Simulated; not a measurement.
System: antifluorite Na2O. Method: revPBE (PAW).

Run with plane-wave cutoff 520 eV, 10×10×10 k mesh, Fermi–Dirac smearing 0.01 eV, scalar-relativistic PAW data made under PBE.

Cell (relaxed at this level):

```yaml
crystal:
  lattice:
    - [0.00000, 2.83860, 2.83860]
    - [2.83860, 0.00000, 2.83860]
    - [2.83860, 2.83860, 0.00000]
  atoms:
    - { symbol: Na, position: [0.25000, 0.25000, 0.25000] }
    - { symbol: Na, position: [0.75000, 0.75000, 0.75000] }
    - { symbol: O, position: [0.00000, 0.00000, 0.00000] }
```

Problem. What does this level give for the bulk modulus, band gap and pressure derivative B′ of the bulk modulus?

Solution. 
- bulk modulus: 40.4 GPa
- band gap: 1.85 eV
- pressure derivative B′ of the bulk modulus: 4.3

The computed numbers hold no vibrational or temperature effects.

Computing time: around 26 core-seconds (rough).

The program is a code for electronic structure.
